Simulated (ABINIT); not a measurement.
# Several settings converged on InAs (R3m, 2 atoms in the cell)

```
InAs
1.0
    0.00000     3.02091     3.02091
    3.02091     0.00000     3.02091
    3.02091     3.02091     0.00000
In As
1 1
Cartesian
  0.02887   0.02887   0.02887
  1.51046   1.51046   1.51046
```

Base method: LDA (PW92), PAW (JTH v2.0 LDA PAW) (plane waves; ABINIT).

Base settings: pseudos = [In.LDA_PW-JTH.xml, As.LDA_PW-JTH.xml]; ecut = 20 Ha; pawecutdg = 40 Ha; pawxcdev = 0; occopt = 3; tsmear = 0.00183747 Ha; ngkpt = 3 3 3; nshiftk = 1; shiftk = 0 0 0; potentials = JTH v2.0 LDA PAW.

The count of work is k-points × plane waves × bands × iterations; it is no time. 

**Shifted k-point meshes**

In this ladder: shiftk = 0.5 0.5 0.5.

Only quantities that move along the ladder and can be compared are tabulated.

```tsv
ngkpt	free energy less the last step's (meV/atom)	pressure (GPa)	largest difference of a force vector from the last step's (eV/Å)	count of work / last
2 2 2	65.46	-0.65	0.649	0.0071
4 4 4	1.97	-0.84	0.014	0.036
6 6 6	0.42	-0.81	0.012	0.100
8 8 8	0.20	-0.81	0.007	0.21
10 10 10	0.09	-0.80	0.004	0.39
12 12 12	0.03	-0.80	0.001	0.65
14 14 14	0.00	-0.80	0.000	1.0
```

Coarsest ngkpt that holds the forces within 0.01 eV/Å of the last step, with all finer ones: 8 8 8, at 0.21 of the last step's count of work; the step before is off by 0.012 eV/Å.

Coarsest ngkpt that holds the pressure within 0.05 GPa of the last step, with all finer ones: 4 4 4, at 0.036 of the last step's count of work; the step before is off by 0.15 GPa.

Coarsest ngkpt that holds the free energy within 1 meV/atom of the last step, with all finer ones: 6 6 6, at 0.100 of the last step's count of work; the step before is off by 2.0 meV/atom.

**The width of Fermi-Dirac smearing**

In this ladder: ngkpt = 5 5 5.

Narrow widths need finer meshes than wide ones, so the last steps can hold mesh noise.

Only quantities that move along the ladder and can be compared are tabulated; pressure and forces are left out, as mesh noise rules them at narrow widths.

```csv
tsmear,free energy less the last step's (meV/atom)
0.0367493 Ha,-487.43
0.0183747 Ha,-67.45
0.0110248 Ha,-13.81
0.00734986 Ha,-3.65
0.00367493 Ha,0.00
```

Widest tsmear that holds the free energy within 5 meV/atom: not settled: the last two steps still differ by 3.6 meV/atom, over half the tolerance, so the ladder does not show it.

**The SCF threshold**

In this ladder: tolvrs = default.

The mesh stays at the base's, so the ladder's end is converged at best in this setting alone.

Only quantities that move along the ladder and can be compared are tabulated.

| toldfe | pressure (GPa) | largest difference of a force vector from the last step's (eV/Å) | count of work / last |
|---|---|---|---|
| 0.0037 Ha | -3.53 | 0.083 | 0.19 |
| 0.00037 Ha | 0.25 | 0.033 | 0.23 |
| 3.7e-05 Ha | 0.25 | 0.033 | 0.23 |
| 3.7e-06 Ha | 1.09 | 0.007 | 0.29 |
| 3.7e-07 Ha | 1.09 | 0.007 | 0.29 |
| 3.7e-08 Ha | 1.09 | 0.007 | 0.29 |
| 3.7e-09 Ha | 1.00 | 0.000 | 0.39 |
| 3.7e-12 Ha | 1.00 | 0.000 | 0.48 |
| 3.7e-14 Ha | 1.00 | 0.000 | 1.0 |

Coarsest toldfe that holds the forces within 0.005 eV/Å of the last step, with all finer ones: 3.7e-09 Ha, at 0.39 of the last step's count of work; the step before is off by 0.007 eV/Å.

Coarsest toldfe that holds the pressure within 0.05 GPa of the last step, with all finer ones: 3.7e-09 Ha, at 0.39 of the last step's count of work; the step before is off by 0.09 GPa.

Two neighbours can agree and both be off: 0.00037 Ha and 3.7e-05 Ha differ by 0.00 GPa in the pressure, yet lie about 0.75 GPa from the last step.

On the base run: the starting cell has typed, rounded lattice constants, without a prior relaxation at this level. Its lattice was rescaled by up to half a per cent. One atom was moved a little off its site on purpose. The run gives no clean gap (levels at the Fermi energy touch, overlap or are partly filled at this smearing), which alone does not show that the compound is a metal. Without a gap this mesh is coarse (it stands for a supercell whose shortest vector is 13 Å).

Left out of this page: 2 runs of the series outside the window shown, repeating another row's setting, or not comparable.
